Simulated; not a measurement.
Start of a relaxation of (HgSe)7/(HgTe)7 zinc blende (110) superlattice on HgSe:

```
CELL_PARAMETERS angstrom
      4.42790     0.00000     0.00000
      0.00000     6.25722     0.00000
      0.00000     0.00000    32.58948
ATOMIC_POSITIONS crystal
  Hg 0.00000 0.00000 0.00000
  Se 0.50000 0.25000 0.00000
  Hg 0.50000 0.50000 0.06793
  Se 0.00000 0.75000 0.06793
  Hg 0.00000 0.00000 0.13587
  Se 0.50000 0.25000 0.13587
  Hg 0.50000 0.50000 0.20380
  Se 0.00000 0.75000 0.20380
  Hg 0.00000 0.00000 0.27174
  Se 0.50000 0.25000 0.27174
  Hg 0.50000 0.50000 0.33967
  Se 0.00000 0.75000 0.33967
  Hg 0.00000 0.00000 0.40761
  Se 0.50000 0.25000 0.40761
  Hg 0.50000 0.50000 0.47904
  Te 0.00000 0.75000 0.47904
  Hg 0.00000 0.00000 0.55396
  Te 0.50000 0.25000 0.55396
  Hg 0.50000 0.50000 0.62888
  Te 0.00000 0.75000 0.62888
  Hg 0.00000 0.00000 0.70380
  Te 0.50000 0.25000 0.70380
  Hg 0.50000 0.50000 0.77873
  Te 0.00000 0.75000 0.77873
  Hg 0.00000 0.00000 0.85365
  Te 0.50000 0.25000 0.85365
  Hg 0.50000 0.50000 0.92857
  Te 0.00000 0.75000 0.92857
```

All values below come from PBE (plane waves to 420 eV, PAW). Spin–orbit coupling is left out. Its k-point mesh 7×5×1, Fermi–Dirac width 0.01 eV.

Held fixed: cell quantities a, b, angles; free forces relaxed under 0.02 eV/Å.

**Question.** What does it relax into, and how much energy is released?

**Answer.** The energy falls by 0.418 eV, and the end has space group Pmm2, which the start had and the run cannot lower.

```
CELL_PARAMETERS angstrom
      4.42790     0.00000     0.00000
      0.00000     6.25722     0.00000
      0.00000     0.00000    32.88400
ATOMIC_POSITIONS crystal
  Hg 0.00000 0.00620 0.00237
  Se 0.50000 0.25488 0.00183
  Hg 0.50000 0.50934 0.06882
  Se 0.00000 0.75793 0.06947
  Hg 0.00000 0.00905 0.13688
  Se 0.50000 0.25854 0.13622
  Hg 0.50000 0.50691 0.20380
  Se 0.00000 0.75718 0.20380
  Hg 0.00000 0.00905 0.27073
  Se 0.50000 0.25854 0.27139
  Hg 0.50000 0.50934 0.33879
  Se 0.00000 0.75793 0.33814
  Hg 0.00000 0.00620 0.40524
  Se 0.50000 0.25488 0.40578
  Hg 0.50000 0.47683 0.47581
  Te 0.00000 0.75627 0.47773
  Hg 0.00000 0.97776 0.55311
  Te 0.50000 0.25670 0.55228
  Hg 0.50000 0.47824 0.62775
  Te 0.00000 0.75654 0.62857
  Hg 0.00000 0.98079 0.70380
  Te 0.50000 0.25855 0.70380
  Hg 0.50000 0.47824 0.77986
  Te 0.00000 0.75654 0.77903
  Hg 0.00000 0.97776 0.85449
  Te 0.50000 0.25670 0.85533
  Hg 0.50000 0.47683 0.93180
  Te 0.00000 0.75627 0.92987
```
